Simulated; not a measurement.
KF (Fm-3m), PBEsol, rigid bands run with an electronic-structure code: N_c = 1.03e19 cm⁻³ at 300 K and an electron conductivity mass of 0.546 mₑ.

For 1e17 electrons per cm³ at 300 K, place the Fermi level, estimate the Seebeck coefficient of a parabolic band with constant τ, and give mobility and conductivity for τ = 10 fs.

The level lies k_BT ln(N_c/n) = 0.120 eV below the conduction-band minimum. S ≈ −(k_B/e)[ln(N_c/n) + 5/2] = -615 μV/K, against -612 μV/K from the full bands (mean over directions). μ = eτ/m = 32.2 cm²/(V·s) and σ = neμ = 0.516 S/cm. τ is assumed, not computed.

Band transport and this doping are assumed; polarons and phonon drag are left out. Spin-orbit coupling is left out.
